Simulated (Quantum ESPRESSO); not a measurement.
## Convergence test for ZnGa2Te4 (I-4, 7 atoms in the cell)

```
CELL_PARAMETERS angstrom
     -3.00686     3.00686     5.96169
      3.00686    -3.00686     5.96169
      3.00686     3.00686    -5.96169
ATOMIC_POSITIONS crystal
  Zn 0.00000 0.00000 0.00000
  Ga 0.50000 0.50000 0.00000
  Ga 0.25000 0.75000 0.50000
  Te 0.39751 0.89436 0.02697
  Te 0.10564 0.13261 0.50315
  Te 0.86739 0.37054 0.97303
  Te 0.62946 0.60249 0.49685
```

Computed with PBEsol, GBRV 1.5 ultrasoft (PBESOL) pseudopotentials (plane waves; Quantum ESPRESSO 7.5).

The starting cell comes from a database of computed structures (which also holds hypothetical and non-ambient phases and stackings), without a prior relaxation at this level. Spin-orbit coupling is off.

Held fixed: ecutwfc = 50 Ry; ecutrho = 250 Ry; occupations = fixed; potentials = {Zn: zn_pbesol_v1.uspp.F.UPF, Ga: ga_pbesol_v1.4.uspp.F.UPF, Te: te_pbesol_v1.uspp.F.UPF}; K_POINTS = automatic 4 4 4 0 0 0; nbnd = 47.

ΔF is the free energy per atom less that of the last row (7.3e-14 Ry).

```json
[
 {"conv_thr": "0.0073 Ry", "ΔF (meV/atom)": "6.7", "pressure (GPa)": "-19.18", "largest force (eV/Å)": "0.204", "gap on the mesh (eV)": "1.025", "iterations": "9"},
 {"conv_thr": "0.00073 Ry", "ΔF (meV/atom)": "0.50", "pressure (GPa)": "5.29", "largest force (eV/Å)": "0.145", "gap on the mesh (eV)": "1.044", "iterations": "11"},
 {"conv_thr": "7.3e-05 Ry", "ΔF (meV/atom)": "0.04", "pressure (GPa)": "0.98", "largest force (eV/Å)": "0.143", "gap on the mesh (eV)": "1.050", "iterations": "12"},
 {"conv_thr": "7.3e-06 Ry", "ΔF (meV/atom)": "0.00", "pressure (GPa)": "-1.10", "largest force (eV/Å)": "0.143", "gap on the mesh (eV)": "1.050", "iterations": "13"},
 {"conv_thr": "7.3e-07 Ry", "ΔF (meV/atom)": "0.00", "pressure (GPa)": "-1.03", "largest force (eV/Å)": "0.144", "gap on the mesh (eV)": "1.050", "iterations": "14"},
 {"conv_thr": "7.3e-08 Ry", "ΔF (meV/atom)": "0.00", "pressure (GPa)": "-0.97", "largest force (eV/Å)": "0.143", "gap on the mesh (eV)": "1.050", "iterations": "16"},
 {"conv_thr": "7.3e-10 Ry", "ΔF (meV/atom)": "0.00", "pressure (GPa)": "-0.94", "largest force (eV/Å)": "0.143", "gap on the mesh (eV)": "1.050", "iterations": "17"},
 {"conv_thr": "1e-11 Ry", "ΔF (meV/atom)": "0.00", "pressure (GPa)": "-0.94", "largest force (eV/Å)": "0.143", "gap on the mesh (eV)": "1.050", "iterations": "19"},
 {"conv_thr": "7.3e-12 Ry", "ΔF (meV/atom)": "0.00", "pressure (GPa)": "-0.94", "largest force (eV/Å)": "0.143", "gap on the mesh (eV)": "1.050", "iterations": "19"},
 {"conv_thr": "7.3e-14 Ry", "ΔF (meV/atom)": "0.00", "pressure (GPa)": "-0.94", "largest force (eV/Å)": "0.143", "gap on the mesh (eV)": "1.050", "iterations": "20"}
]
```

Gap on the mesh within 0.02 eV of the last row: from conv_thr = 0.00073 Ry on; the one before it is off by 0.025 eV. The value it settles on is 1.050 eV at this level of theory and with the other settings as held.

Largest force within 0.02 eV/Å of the last row: from conv_thr = 0.00073 Ry on; the one before it is off by 0.061 eV/Å. The value it settles on is 0.143 eV/Å at this level of theory and with the other settings as held.

The gap is read on the k-point mesh of the run and can differ from the gap over the whole zone at this level.
